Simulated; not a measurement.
Consider the energy change from cell B to cell A (Al taken out). Reaction: cell B → cell A + Al (fcc). The sign is products less reactants.

Cell A: a periodic stack of composition Al103, 2.58 g/cm³, the grain boundaries of cell B with a vacancy in one boundary plane, not strained in plane, with a, b and their angle held at those of Al (fcc, Fm-3m); spin state with PBE: run without spin, k-point mesh 5×4×2.
```yaml
crystal:
  lattice:
    - [8.08222, 0.00000, 0.00000]
    - [0.00000, 9.03620, 0.00000]
    - [0.00000, 0.00000, 24.48209]
  atoms:
    - { symbol: Al, position: [0.00000, 0.99517, 0.99371] }
    - { symbol: Al, position: [0.00000, 0.59561, 0.07339] }
    - { symbol: Al, position: [0.00000, 0.19585, 0.15226] }
    - { symbol: Al, position: [0.00000, 0.79960, 0.22456] }
    - { symbol: Al, position: [0.00000, 0.40103, 0.29964] }
    - { symbol: Al, position: [0.00000, 0.00016, 0.37517] }
    - { symbol: Al, position: [0.00000, 0.60429, 0.44111] }
    - { symbol: Al, position: [0.00000, 0.29629, 0.04631] }
    - { symbol: Al, position: [0.00000, 0.89834, 0.11321] }
    - { symbol: Al, position: [0.00000, 0.49921, 0.18736] }
    - { symbol: Al, position: [0.00000, 0.10029, 0.26332] }
    - { symbol: Al, position: [0.00000, 0.70399, 0.33489] }
    - { symbol: Al, position: [0.00000, 0.30478, 0.41455] }
    - { symbol: Al, position: [0.24884, 0.49691, 0.99371] }
    - { symbol: Al, position: [0.25021, 0.09497, 0.07335] }
    - { symbol: Al, position: [0.25023, 0.69483, 0.15213] }
    - { symbol: Al, position: [0.24960, 0.29982, 0.22472] }
    - { symbol: Al, position: [0.24957, 0.90053, 0.29945] }
    - { symbol: Al, position: [0.24976, 0.50118, 0.37399] }
    - { symbol: Al, position: [0.25090, 0.10370, 0.44093] }
    - { symbol: Al, position: [0.25080, 0.79591, 0.04638] }
    - { symbol: Al, position: [0.24971, 0.39852, 0.11315] }
    - { symbol: Al, position: [0.25018, 0.99902, 0.18775] }
    - { symbol: Al, position: [0.24941, 0.59971, 0.26242] }
    - { symbol: Al, position: [0.24934, 0.20498, 0.33539] }
    - { symbol: Al, position: [0.24967, 0.80500, 0.41348] }
    - { symbol: Al, position: [0.25202, 0.40327, 0.49371] }
    - { symbol: Al, position: [0.00000, 0.59561, 0.91403] }
    - { symbol: Al, position: [0.00000, 0.19585, 0.83516] }
    - { symbol: Al, position: [0.00000, 0.79960, 0.76286] }
    - { symbol: Al, position: [0.00000, 0.40103, 0.68778] }
    - { symbol: Al, position: [0.00000, 0.00016, 0.61225] }
    - { symbol: Al, position: [0.00000, 0.60429, 0.54631] }
    - { symbol: Al, position: [0.00000, 0.29629, 0.94111] }
    - { symbol: Al, position: [0.00000, 0.89834, 0.87421] }
    - { symbol: Al, position: [0.00000, 0.49921, 0.80006] }
    - { symbol: Al, position: [0.00000, 0.10029, 0.72410] }
    - { symbol: Al, position: [0.00000, 0.70399, 0.65253] }
    - { symbol: Al, position: [0.00000, 0.30478, 0.57287] }
    - { symbol: Al, position: [0.25021, 0.09497, 0.91407] }
    - { symbol: Al, position: [0.25023, 0.69483, 0.83529] }
    - { symbol: Al, position: [0.24960, 0.29982, 0.76270] }
    - { symbol: Al, position: [0.24957, 0.90053, 0.68797] }
    - { symbol: Al, position: [0.24976, 0.50118, 0.61343] }
    - { symbol: Al, position: [0.25090, 0.10370, 0.54649] }
    - { symbol: Al, position: [0.25080, 0.79591, 0.94104] }
    - { symbol: Al, position: [0.24971, 0.39852, 0.87427] }
    - { symbol: Al, position: [0.25018, 0.99902, 0.79967] }
    - { symbol: Al, position: [0.24941, 0.59971, 0.72500] }
    - { symbol: Al, position: [0.24934, 0.20498, 0.65203] }
    - { symbol: Al, position: [0.24967, 0.80500, 0.57394] }
    - { symbol: Al, position: [0.50000, 0.99630, 0.99371] }
    - { symbol: Al, position: [0.50000, 0.59521, 0.07334] }
    - { symbol: Al, position: [0.50000, 0.19507, 0.15216] }
    - { symbol: Al, position: [0.50000, 0.79958, 0.22484] }
    - { symbol: Al, position: [0.50000, 0.40104, 0.29992] }
    - { symbol: Al, position: [0.50000, 0.00246, 0.37335] }
    - { symbol: Al, position: [0.50000, 0.60338, 0.44108] }
    - { symbol: Al, position: [0.50000, 0.29622, 0.04632] }
    - { symbol: Al, position: [0.50000, 0.89840, 0.11373] }
    - { symbol: Al, position: [0.50000, 0.49874, 0.18771] }
    - { symbol: Al, position: [0.50000, 0.10031, 0.26272] }
    - { symbol: Al, position: [0.50000, 0.70408, 0.33519] }
    - { symbol: Al, position: [0.50000, 0.30427, 0.41378] }
    - { symbol: Al, position: [0.50000, 0.90174, 0.49371] }
    - { symbol: Al, position: [0.75116, 0.49691, 0.99371] }
    - { symbol: Al, position: [0.74979, 0.09497, 0.07335] }
    - { symbol: Al, position: [0.74977, 0.69483, 0.15213] }
    - { symbol: Al, position: [0.75040, 0.29982, 0.22472] }
    - { symbol: Al, position: [0.75043, 0.90053, 0.29945] }
    - { symbol: Al, position: [0.75024, 0.50118, 0.37399] }
    - { symbol: Al, position: [0.74910, 0.10370, 0.44093] }
    - { symbol: Al, position: [0.74920, 0.79591, 0.04638] }
    - { symbol: Al, position: [0.75029, 0.39852, 0.11315] }
    - { symbol: Al, position: [0.74982, 0.99902, 0.18775] }
    - { symbol: Al, position: [0.75059, 0.59971, 0.26242] }
    - { symbol: Al, position: [0.75066, 0.20498, 0.33539] }
    - { symbol: Al, position: [0.75033, 0.80500, 0.41348] }
    - { symbol: Al, position: [0.74798, 0.40327, 0.49371] }
    - { symbol: Al, position: [0.50000, 0.59521, 0.91408] }
    - { symbol: Al, position: [0.50000, 0.19507, 0.83526] }
    - { symbol: Al, position: [0.50000, 0.79958, 0.76258] }
    - { symbol: Al, position: [0.50000, 0.40104, 0.68750] }
    - { symbol: Al, position: [0.50000, 0.00246, 0.61407] }
    - { symbol: Al, position: [0.50000, 0.60338, 0.54634] }
    - { symbol: Al, position: [0.50000, 0.29622, 0.94110] }
    - { symbol: Al, position: [0.50000, 0.89840, 0.87369] }
    - { symbol: Al, position: [0.50000, 0.49874, 0.79971] }
    - { symbol: Al, position: [0.50000, 0.10031, 0.72470] }
    - { symbol: Al, position: [0.50000, 0.70408, 0.65223] }
    - { symbol: Al, position: [0.50000, 0.30427, 0.57364] }
    - { symbol: Al, position: [0.74979, 0.09497, 0.91407] }
    - { symbol: Al, position: [0.74977, 0.69483, 0.83529] }
    - { symbol: Al, position: [0.75040, 0.29982, 0.76270] }
    - { symbol: Al, position: [0.75043, 0.90053, 0.68797] }
    - { symbol: Al, position: [0.75024, 0.50118, 0.61343] }
    - { symbol: Al, position: [0.74910, 0.10370, 0.54649] }
    - { symbol: Al, position: [0.74920, 0.79591, 0.94104] }
    - { symbol: Al, position: [0.75029, 0.39852, 0.87427] }
    - { symbol: Al, position: [0.74982, 0.99902, 0.79967] }
    - { symbol: Al, position: [0.75059, 0.59971, 0.72500] }
    - { symbol: Al, position: [0.75066, 0.20498, 0.65203] }
    - { symbol: Al, position: [0.75033, 0.80500, 0.57394] }
```

Cell B: a periodic stack of composition Al104, 2.60 g/cm³, mirror-related grains of fcc Al that meet at symmetric tilt grain boundaries, not strained in plane, with a, b and their angle held at those of Al (fcc, Fm-3m); spin state with PBE: run without spin, k-point mesh 5×4×2.
```
CELL_PARAMETERS angstrom
      8.08222     0.00000     0.00000
      0.00000     9.03620     0.00000
      0.00000     0.00000    24.51160
ATOMIC_POSITIONS crystal
  Al 0.00000 0.99626 0.99371
  Al 0.00000 0.59439 0.07340
  Al 0.00000 0.19489 0.15231
  Al 0.00000 0.79974 0.22463
  Al 0.00000 0.40130 0.29970
  Al 0.00000 0.00220 0.37421
  Al 0.00000 0.60454 0.44108
  Al 0.00000 0.29546 0.04633
  Al 0.00000 0.89780 0.11321
  Al 0.00000 0.49869 0.18772
  Al 0.00000 0.10025 0.26279
  Al 0.00000 0.70511 0.33511
  Al 0.00000 0.30561 0.41402
  Al 0.00000 0.90373 0.49371
  Al 0.25000 0.49626 0.99371
  Al 0.25000 0.09439 0.07340
  Al 0.25000 0.69489 0.15231
  Al 0.25000 0.29974 0.22463
  Al 0.25000 0.90130 0.29970
  Al 0.25000 0.50220 0.37421
  Al 0.25000 0.10454 0.44108
  Al 0.25000 0.79546 0.04633
  Al 0.25000 0.39780 0.11321
  Al 0.25000 0.99869 0.18772
  Al 0.25000 0.60025 0.26279
  Al 0.25000 0.20511 0.33511
  Al 0.25000 0.80561 0.41402
  Al 0.25000 0.40373 0.49371
  Al 0.00000 0.59439 0.91402
  Al 0.00000 0.19489 0.83511
  Al 0.00000 0.79974 0.76279
  Al 0.00000 0.40130 0.68772
  Al 0.00000 0.00220 0.61321
  Al 0.00000 0.60454 0.54633
  Al 0.00000 0.29546 0.94108
  Al 0.00000 0.89780 0.87421
  Al 0.00000 0.49869 0.79970
  Al 0.00000 0.10025 0.72463
  Al 0.00000 0.70511 0.65231
  Al 0.00000 0.30561 0.57340
  Al 0.25000 0.09439 0.91402
  Al 0.25000 0.69489 0.83511
  Al 0.25000 0.29974 0.76279
  Al 0.25000 0.90130 0.68772
  Al 0.25000 0.50220 0.61321
  Al 0.25000 0.10454 0.54633
  Al 0.25000 0.79546 0.94108
  Al 0.25000 0.39780 0.87421
  Al 0.25000 0.99869 0.79970
  Al 0.25000 0.60025 0.72463
  Al 0.25000 0.20511 0.65231
  Al 0.25000 0.80561 0.57340
  Al 0.50000 0.99626 0.99371
  Al 0.50000 0.59439 0.07340
  Al 0.50000 0.19489 0.15231
  Al 0.50000 0.79974 0.22463
  Al 0.50000 0.40130 0.29970
  Al 0.50000 0.00220 0.37421
  Al 0.50000 0.60454 0.44108
  Al 0.50000 0.29546 0.04633
  Al 0.50000 0.89780 0.11321
  Al 0.50000 0.49869 0.18772
  Al 0.50000 0.10025 0.26279
  Al 0.50000 0.70511 0.33511
  Al 0.50000 0.30561 0.41402
  Al 0.50000 0.90373 0.49371
  Al 0.75000 0.49626 0.99371
  Al 0.75000 0.09439 0.07340
  Al 0.75000 0.69489 0.15231
  Al 0.75000 0.29974 0.22463
  Al 0.75000 0.90130 0.29970
  Al 0.75000 0.50220 0.37421
  Al 0.75000 0.10454 0.44108
  Al 0.75000 0.79546 0.04633
  Al 0.75000 0.39780 0.11321
  Al 0.75000 0.99869 0.18772
  Al 0.75000 0.60025 0.26279
  Al 0.75000 0.20511 0.33511
  Al 0.75000 0.80561 0.41402
  Al 0.75000 0.40373 0.49371
  Al 0.50000 0.59439 0.91402
  Al 0.50000 0.19489 0.83511
  Al 0.50000 0.79974 0.76279
  Al 0.50000 0.40130 0.68772
  Al 0.50000 0.00220 0.61321
  Al 0.50000 0.60454 0.54633
  Al 0.50000 0.29546 0.94108
  Al 0.50000 0.89780 0.87421
  Al 0.50000 0.49869 0.79970
  Al 0.50000 0.10025 0.72463
  Al 0.50000 0.70511 0.65231
  Al 0.50000 0.30561 0.57340
  Al 0.75000 0.09439 0.91402
  Al 0.75000 0.69489 0.83511
  Al 0.75000 0.29974 0.76279
  Al 0.75000 0.90130 0.68772
  Al 0.75000 0.50220 0.61321
  Al 0.75000 0.10454 0.54633
  Al 0.75000 0.79546 0.94108
  Al 0.75000 0.39780 0.87421
  Al 0.75000 0.99869 0.79970
  Al 0.75000 0.60025 0.72463
  Al 0.75000 0.20511 0.65231
  Al 0.75000 0.80561 0.57340
```

Reference: Al (fcc, Fm-3m), 4 atoms in the cell, the relaxed perfect crystal repeated, atoms not moved again, k-point mesh 5×4×39 on the run's own vectors.

Computed with an electronic-structure code (plane waves, PAW), the program's default PAW set, cutoff 420 eV, 500 eV for r2SCAN. The structures are at rest with PBE, within the held lattices; other levels are single points on them. Neutral cells; Fermi-Dirac smearing of at most 0.10 eV in the solids, energies taken to zero width. The lattices are those relaxed with PBE or held as stated, so at other levels the solids can be strained, which adds to the spread. Larger cells are relaxed from a start prepared with the learned potential CHGNet, on a coarser mesh till forces fall under 0.03 eV/Å, which some starts already meet. A dispersion term (D3(BJ), or D4 for r2SCAN) was computed beside these levels and is taken off wherever the name lacks it. The PAW files were made for PBE and serve at the other functionals too. Space groups of crystals are read within 0.01 Å. Nuclei at rest; no vibrational terms. The structures are the rest points that the relaxations reached, not proven lowest. Values are for these cell sizes. Cell A has symmetry Pmm2 within 0.02 Å and got no random move, so less symmetric positions, which may lie lower, weren't tried. Cell B has symmetry Cmcm within 0.02 Å and got no random move, so less symmetric positions, which may lie lower, weren't tried.

Question: What value does PBE give?

Answer: 0.81 eV, for cell B → cell A + Al (fcc).

Question: What do the other levels give, and how wide is the spread?

Answer: 
| Method | value (eV) | less PBE |
|---|---|---|
| r2SCAN | 0.77 | -0.04 |

The levels shown span only 0.04 eV, too little to tell them apart.

The program is a first-principles code.
